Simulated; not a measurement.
We consider cubic perovskite CsCaCl₃, described by LDA (plane waves, PAW).

Run with plane-wave cutoff 520 eV, 6×6×6 k mesh, Fermi–Dirac smearing 0.01 eV, scalar-relativistic PAW data made under PBE.

Computed points:

| V (Å³/atom) | E − E_lowest (meV/atom) |
|---|---|
| 27.136 | 12.35 |
| 27.714 | 5.34 |
| 28.291 | 1.33 |
| 28.868 | 0.00 |
| 29.446 | 1.05 |
| 30.023 | 4.23 |
| 30.601 | 9.30 |

### Question
Fit the third-order Birch–Murnaghan equation and give B0 and B′.

### Answer
V0 = 28.892 Å³/atom, B0 = 32.9 GPa, B′ = 4.7 (fit to the energies at full precision).

Measured, for comparison: equilibrium volume per atom 31.42 Å³/atom (temperature not stated, no zero-point or thermal correction, from a published cell, temperature and pressure not stated; as tabulated in Moreira and Dias (2007), arXiv:cond-mat/0703451). Computed less measured: equilibrium volume per atom -8.1 %. For the largest miss, another phase or state or a fault of the measured value is possible beside the level's own.

Note: the relaxation could not lower the start's symmetry, so the cell can be a saddle point above a distorted one; the volume lies 8 % below that of the published cell.

Spin–orbit coupling is not included.

Static lattice: no zero-point or thermal effects.
